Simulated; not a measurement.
Carrier properties of AlP under load (space group Imm2)

Given:

```yaml
crystal:
  lattice:
    - [-0.01989, 2.72017, 2.75779]
    - [2.72017, -0.01989, 2.75779]
    - [2.70028, 2.70028, 0.00000]
  atoms:
    - { symbol: Al, position: [0.00106, 0.00106, 0.99894] }
    - { symbol: P, position: [0.74894, 0.74894, 0.75106] }
```

The numbers are results of r2SCAN with spin-orbit coupling, rigid bands (plane waves, PAW), not measurements. Condition of this run: uniaxial stress along [110] of 2 GPa (compression positive) (the target of the relaxation). Cell: cell and atoms relaxed with r2SCAN, then loaded as said.

| Item | Result |
|---|---|
| band gap | 1.79 eV |
| electron conductivity mass (300 K, dilute) | 0.38 (x), 0.38 (y), 0.27 (z) mₑ |
| hole conductivity mass (300 K, dilute) | 0.45 (x), 0.45 (y), 0.68 (z) mₑ |
| effective density of states N_c (300 K) | 1.2e19 cm⁻³ |
| effective density of states N_v (300 K) | 2.1e19 cm⁻³ |
| density-of-states mass, electrons | 0.61 mₑ |
| density-of-states mass, holes | 0.90 mₑ |
| Seebeck coefficient, n-type 1e19 cm⁻³, 300 K | -246 μV/K |
| best n-type power factor at 300 K for τ = 10 fs (best axis; densities from 1e16 to 1e21 cm⁻³ tried, whether or not they can be reached) | 7.4 μW/(cm·K²) at 1e20 cm⁻³ |
| Seebeck coefficient, p-type 1e19 cm⁻³, 300 K | 321 μV/K |
| best p-type power factor at 300 K for τ = 10 fs (best axis; densities from 1e16 to 1e21 cm⁻³ tried, whether or not they can be reached) | 21 μW/(cm·K²) at 3e20 cm⁻³ |

Rigid bands; masses and Seebeck coefficients take one relaxation time τ for all states and one kind of carrier; polarons and phonon drag are left out.
